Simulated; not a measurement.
**Response to strain in BaHfO3**

Consider BaHfO3 in the cubic perovskite structure (space group Pm-3m, No. 221; a = 4.2062 Å). Axes: x, y, z lie along the cube axes.

Strains are applied to the cell and any free atomic positions relax; under biaxial strain the out-of-plane vector relaxes too.

Calculations: PBE/PAW, without spin-orbit coupling.

| biaxial strain, plane normal [111], relaxed out of plane (%) | band gap (eV) |
|---|---|
| 0 | 3.62 |
| 0.5 | 3.55 |
| 1 | 3.49 |
| 1.5 | 3.42 |
| 2 | ? |
| 2.5 | 3.27 |

Problem. Fit E_g = E₀ + Dε (ε in %) to the rows shown and predict the withheld row.

Solution. Least squares on the printed values gives E₀ = 3.62 eV, D = -139 meV per % of strain (largest residual 0.01 eV); this predicts 3.34 eV, and the run gives 3.35 eV, in agreement.

Spin-orbit coupling, missing from the scalar runs, can matter with Hf. No phonon test of stability was made.
